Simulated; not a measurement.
Base system: SiC in the zinc blende structure (space group F-43m, No. 216; a = 4.357 Å).

The values are results of plane-wave PAW DFT at the PBEsol level (unnamed code 420 eV), no spin-orbit coupling, not measurements.

Strains are applied to the cell and any free atomic positions relax.

One change was made to it. Results:

The smallest direct gap rises by 0.062 eV (4.45 eV → 4.52 eV); the band gap falls by 0.058 eV, from 1.24 eV to 1.19 eV; the energy goes up by 27 meV/atom.

### Question
Which change produced these results?
A. isotropic strain +2.00 %
B. isotropic strain −1.00 %
C. isotropic strain +3.00 %
D. isotropic strain −3.00 %
E. isotropic strain −2.00 %

### Answer
E, isotropic strain −2.00 %. For comparison, the energy relative to the base in the other runs: isotropic strain +3.00 % gives +53 meV/atom; isotropic strain +2.00 % gives +24 meV/atom; isotropic strain −3.00 % gives +63 meV/atom; isotropic strain −1.00 % gives +6.6 meV/atom.

Stability against distortions was not tested.
